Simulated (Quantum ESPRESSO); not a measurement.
Quantum ESPRESSO 7.5, DFT, PBE, plane waves, PseudoDojo 0.5 standard norm-conserving PBE (local tails restored to the Coulomb form): Al(100) slab of 13 layers, 1x1 (Al13), unrelaxed, 13 atoms. Basis and mesh were picked for this test and aren't claimed converged.

* **cell**: 2.86, 2.86, 40.30 Å; 90, 90, 90°
* **task**: scf
* **k mesh**: 9×9×1
* **ecutwfc**: 40 Ry
* **ecutrho**: 160 Ry
* **occupations**: smearing
* **smearing**: mv
* **degauss**: 0.02 Ry
* **conv_thr**: 1.3e-08 Ry
* **tprnfor**: true
* **tstress**: false
* **k-point pools (-nk)**: 8
* **diagonalization**: david (default)
* **k-points computed**: 15
* **bands**: 24
* **electrons**: 39
* **G-vectors of the density**: 76287
* **FFT grid**: 24×24×320
* **symmetry operations**: 16

Settings of this run: mixing_mode = TF, mixing_beta = 0.1, mixing_ndim = 8; 8 ranks.

```
SCF iteration  band solver's avg # of iterations (first pass)  estimated scf accuracy (Ry)
-------------  ----------------------------------------------  ---------------------------
1                                                         2.9                   1.12689964
2                                                         1.4                   1.04803449
3                                                         1.1                   0.04651160
4                                                         6.8                   0.03140716
5                                                         2.8                   0.05331464
6                                                         1.1                   0.08280208
7                                                         1.1                   0.12878959
8                                                         1.0                   0.11259900
9                                                         1.0                   0.04011321
10                                                        1.0                   0.04093000
11                                                        1.9                   0.00673823
12                                                        1.4                   0.00958589
13                                                        2.3                   0.00483245
14                                                        5.5                   0.10205069
…                                                           …                            …
37                                                        2.1                   0.00002562
38                                                        2.5                   0.00002280
39                                                        4.9                   0.00032929
40                                                        5.7                   0.00014379
41                                                        3.1                   0.00000803
42                                                        2.6                   0.00000570
43                                                        4.6                   0.00004554
44                                                        1.7                   0.00001434
…                                                           …                            …
66                                                        1.6                   0.00000003
67                                                        4.3                   0.00000020
68                                                        1.1                   0.00000020
69                                                        2.2                   0.00000005
70                                                        2.1                   0.00000002
71                                                        2.5                   0.00000012
72                                                        3.7                   0.00000002
73                                                        1.7                      9.5E-09
```

It converged after 73 SCF iterations.

### Question
Which change of one setting makes this cycle converge in far fewer steps?

### Answer
Several could match; the one computed here: mixing_beta = 1 (24 SCF iterations) or mixing_mode = plain (25 SCF iterations), all else kept. The other changes of this size gave: mixing_beta = 0.7 (28); mixing_beta = 0.4 (33); mixing_mode = local-TF (34); mixing_beta = 0.2 (52). The first change moves the result by: energy under 0.001 meV/atom, forces (largest component) 0.17 meV/Å. Counts are of single runs.
